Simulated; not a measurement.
Results of PBE (plane waves, PAW) for CdSiAs2 (I-42d, No. 122, 8 atoms in the cell; start mp-3078).

Run with plane-wave cutoff 520 eV, 8×8×8 k mesh, Fermi–Dirac smearing 0.01 eV, scalar-relativistic PAW data made under PBE.

Cell (relaxed at this level):

```xyz
8
Lattice="-2.9866 2.9866 5.5422 2.9866 -2.9866 5.5422 2.9866 2.9866 -5.5422" Properties=species:S:1:pos:R:3 pbc="T T T"
Cd     0.0000     2.9866     2.7711
Cd     0.0000     0.0000     0.0000
Si     2.9866     0.0000     2.7711
Si     0.0000     0.0000     5.5422
As     1.4933     4.2436    -1.3855
As     1.2569     1.4933     6.9277
As     1.4933    -1.2569     4.1566
As     1.7297     1.4933     1.3855
```

Q: Estimate the bulk modulus that the calculation returns.

A: 
- bulk modulus = 59.1 GPa

Note: the bulk modulus is −V dP/dV from two relaxed cells at ±2 % in volume; the relaxation could not lower the start's symmetry, so the cell can be a saddle point above a distorted one.

Computed values are for the static lattice.

The result took around 5 core-minutes (rough).

A start named mp-… is a Materials Project structure, which need not be a measured phase.

The program is a first-principles code.
